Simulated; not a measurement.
Consider this model of alpha quartz, Si vacancy. The frame is taken from a snapshot of dynamics held at 600 K (mean kinetic temperature of the stretch 582 K), run with the CHGNet potential and a short-range wall. The name is that of the starting crystal, which the dynamics can distort; the cell is held at a set size, which can lie a per cent or two off the relaxed lattice, and any defect was built in by hand and is neutral. The stretch lasted under a few ps.

```xyz
71
Lattice="10.1692 0.0000 0.0000 0.0000 8.8068 0.0000 0.0000 0.0000 11.1583" Properties=species:S:1:pos:R:3 pbc="T T T"
Si     3.7573     2.2683     1.8354
Si     1.1025     2.2109    11.1072
Si     2.5179     0.0474     3.6227
O      9.9820     1.7618     0.8277
O      1.1340     3.6198     4.5437
O      3.6322     0.8696     2.6825
O      2.3118     2.4738     1.1241
O      1.7596     1.1903     4.4459
O      4.0395     3.7545     2.6305
Si     1.5538     6.6080     1.9623
Si     4.0260     6.7207     0.0104
Si     5.1664     4.5060     3.5204
O      3.0277     6.5002     1.2957
O      3.3575     7.8817     4.7844
O      1.0798     5.3922     2.8630
O      0.5102     6.5379     0.6102
O      4.4989     5.7849     4.3910
O      1.3228     8.0088     2.7467
Si     3.6795     2.3481     7.5420
Si     1.2051     2.2404     5.5581
Si     2.6198     0.0508     9.2605
O     10.0583     2.0680     6.4764
O      0.7096     3.5651    10.3403
O      3.3703     0.7828     8.0970
O      2.4121     2.5698     6.5316
O      1.6722     1.1123    10.0438
O      3.9336     3.2890     8.8212
Si     1.2479     6.6248     7.4686
Si     4.9779     4.3736     9.4720
O      2.5953     6.2864     6.5215
O      3.6579     8.0060    10.2828
O      0.8844     5.1562     8.1797
O      9.9418     6.9144     6.7705
O      3.9435     5.3069    10.3856
O      1.5290     7.8003     8.5618
Si     8.7544     2.0595     1.9375
Si     6.2758     2.0081    11.0777
Si     7.4083     8.7051     4.0088
O      4.8383     1.8370     0.6908
O      5.8142     3.3505     4.4746
O      8.3589     0.8265     2.9059
O      7.4284     2.4219     0.9586
O      6.4528     0.8279     4.8376
O      9.3147     3.4234     2.8231
Si     6.6396     6.5734     1.7508
Si     9.2634     6.7087    11.1495
Si     0.0578     4.3792     3.6417
O      8.1070     6.4581     0.9788
O      8.3245     7.8286     4.8886
O      6.2987     5.1871     2.5167
O      5.5641     6.9751     0.5073
O      9.2748     5.3574     4.6020
O      6.5972     7.6618     3.0195
Si     8.7094     2.2173     7.3494
Si     6.1135     2.2674     5.5309
Si     7.7848     8.7331     9.3601
O      4.8371     2.3099     6.4210
O      6.1978     3.4979    10.1653
O      8.5198     0.7220     8.0590
O      7.4599     2.7275     6.3513
O      6.7627     0.8453    10.0880
O      9.0448     3.3258     8.4178
Si     6.4779     6.3744     7.5809
Si     8.8344     6.5269     5.7722
Si     9.9668     4.3722     9.2397
O      7.6129     5.8232     6.5930
O      8.9316     8.1133    10.3290
O      5.7140     5.1577     8.2559
O      5.1661     7.1259     6.8384
O      9.0563     5.5042     9.9721
O      7.0568     7.4245     8.6717
```

All values below come from PBE, scalar-relativistic without spin-orbit coupling (plane waves to 420 eV, PAW). Sampling: a 2×2×2 Γ-centred mesh; Fermi-Dirac width 0.01 eV; collinear spin, started from moments on atoms next to the defect (it ended at a net 4.0 μB; no other start was tried, so the spin state can be metastable).

Task: What static pressure (without the ions' kinetic part) does the frame have on this sampling and cutoff?

Result: -1.53 GPa

Task: Predict the force on each atom.

Result: 
| atom | Fx | Fy | Fz |
|---|---|---|---|
| Si1 | -1.10 | 0.76 | -0.12 |
| Si2 | 1.58 | -0.09 | 1.79 |
| Si3 | 0.50 | -0.83 | -0.26 |
| O4 | -1.11 | -0.49 | 0.98 |
| O5 | -0.07 | -2.34 | 1.93 |
| O6 | -0.50 | -0.52 | 1.01 |
| O7 | -1.04 | 0.21 | -1.31 |
| O8 | -1.09 | -0.55 | 0.84 |
| O9 | -0.26 | -2.18 | -1.11 |
| Si10 | -1.32 | -0.48 | -2.18 |
| Si11 | 0.06 | -0.07 | 1.12 |
| Si12 | 0.25 | 0.80 | 0.01 |
| O13 | 0.21 | 0.32 | 0.27 |
| O14 | -0.85 | 0.89 | -1.03 |
| O15 | -0.08 | -0.41 | -0.32 |
| O16 | 2.39 | 0.74 | 1.55 |
| O17 | 0.10 | -0.88 | -0.03 |
| O18 | 1.79 | 1.15 | 0.90 |
| Si19 | -1.31 | -2.00 | -0.99 |
| Si20 | 0.27 | 2.81 | -1.45 |
| Si21 | -1.25 | -2.17 | 1.12 |
| O22 | 0.49 | -0.78 | -1.40 |
| O23 | -0.12 | 0.41 | -0.55 |
| O24 | 1.76 | 1.84 | -1.02 |
| O25 | 0.67 | 0.63 | 1.69 |
| O26 | -0.25 | 0.15 | 0.72 |
| O27 | -0.31 | -0.10 | -0.59 |
| Si28 | -0.23 | -1.43 | 0.62 |
| Si29 | 0.05 | -0.56 | 0.17 |
| O30 | -0.85 | 0.19 | 0.15 |
| O31 | -1.25 | 1.18 | -1.23 |
| O32 | -0.41 | -0.25 | 0.88 |
| O33 | 2.69 | 1.42 | 1.14 |
| O34 | 1.27 | -0.91 | -1.01 |
| O35 | 0.54 | 0.13 | 0.12 |
| Si36 | 0.67 | 1.32 | -1.02 |
| Si37 | -0.53 | 3.59 | -0.14 |
| Si38 | -0.01 | 0.32 | -4.32 |
| O39 | 1.12 | 0.04 | -0.60 |
| O40 | -0.04 | 2.62 | -2.93 |
| O41 | -0.25 | -0.11 | 0.87 |
| O42 | 1.55 | -0.42 | 1.70 |
| O43 | -1.18 | 0.85 | 0.73 |
| O44 | -2.38 | -2.94 | -2.54 |
| Si45 | -0.01 | 1.17 | -0.07 |
| Si46 | -0.44 | -0.28 | -4.19 |
| Si47 | 0.83 | 2.98 | 2.33 |
| O48 | -3.45 | -0.25 | 3.35 |
| O49 | 1.96 | -1.50 | 2.36 |
| O50 | -0.36 | -0.90 | 0.10 |
| O51 | 0.92 | -0.38 | 1.50 |
| O52 | -0.22 | 0.87 | 0.88 |
| O53 | 0.08 | 0.12 | -1.20 |
| Si54 | -1.06 | -1.39 | -1.22 |
| Si55 | 2.58 | -1.07 | 1.05 |
| Si56 | 2.52 | -1.99 | -2.98 |
| O57 | -0.81 | -0.70 | 2.09 |
| O58 | -1.09 | -1.16 | 0.81 |
| O59 | -0.96 | 0.64 | 0.81 |
| O60 | 0.97 | -0.91 | 1.21 |
| O61 | -1.89 | 0.99 | 1.04 |
| O62 | -0.11 | 1.23 | 1.27 |
| Si63 | -1.10 | 1.28 | 0.07 |
| Si64 | -1.17 | -2.30 | -4.21 |
| Si65 | 1.54 | 1.37 | -0.45 |
| O66 | 0.20 | 0.22 | -0.35 |
| O67 | 0.29 | 0.15 | 0.48 |
| O68 | -0.39 | -0.97 | 0.86 |
| O69 | 0.65 | 0.29 | -0.14 |
| O70 | 0.49 | 0.11 | 0.31 |
| O71 | -0.12 | 0.55 | 0.14 |
(forces in eV/Å)
